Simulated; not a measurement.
Consider Al in the fcc (Cu type) structure (space group Fm-3m, No. 225; a = 3.994 Å; relaxed with 0.1 eV smearing). Axes: x, y, z lie along the cube axes.

Calculations: unnamed code, r2SCAN, PAW, cutoff 500 eV, no spin-orbit coupling.

For the base:

```
Quantity                         Value
-----------------------------  -------
Shortest interatomic distance  2.824 Å
```

The change: uniaxial strain ε_zz = −0.50 %, all other strain components held at zero, atoms relaxed at fixed cell.

What happens to the shortest interatomic distance and stress?

The shortest interatomic distance decreases by 0.007 Å (2.824 Å → 2.817 Å); the stress (xx, yy, zz, yz, xz, xy; compression positive) comes out as (0.4, 0.4, 0.7, 0.0, 0.0, 0.0) GPa.

Stability against distortions was not tested.
